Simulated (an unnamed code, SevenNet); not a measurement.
## Volume per atom of InSe (P6₃/mmc, No. 194, 8 atoms in the cell; start mp-20485; a measured phase of this formula has another space group) at several levels of theory

No measured value is used here.

| level (code) | value (Å³/atom) |
|---|---|
| SevenNet-0 | 32.00 |
| LDA (unnamed code) | 28.03 |
| PBE (unnamed code) | 33.50 |
| PBEsol (unnamed code) | 29.54 |
| PBE-D4 (unnamed code) | 29.39 |

SevenNet-0, LDA, PBE, PBEsol, PBE-D4: the relaxation could not lower the start's symmetry, so the cell can be a saddle point above a distorted one. The unnamed code's density-functional and Hartree–Fock values are scalar-relativistic unless marked +SOC, with PAW data made under PBE.

Machine-learned potentials (SevenNet-0) are trained on DFT data: a solid inside that data is no test of them.

A start named mp-… is a Materials Project structure, which need not be a measured phase.

The unnamed code is an electronic-structure program.
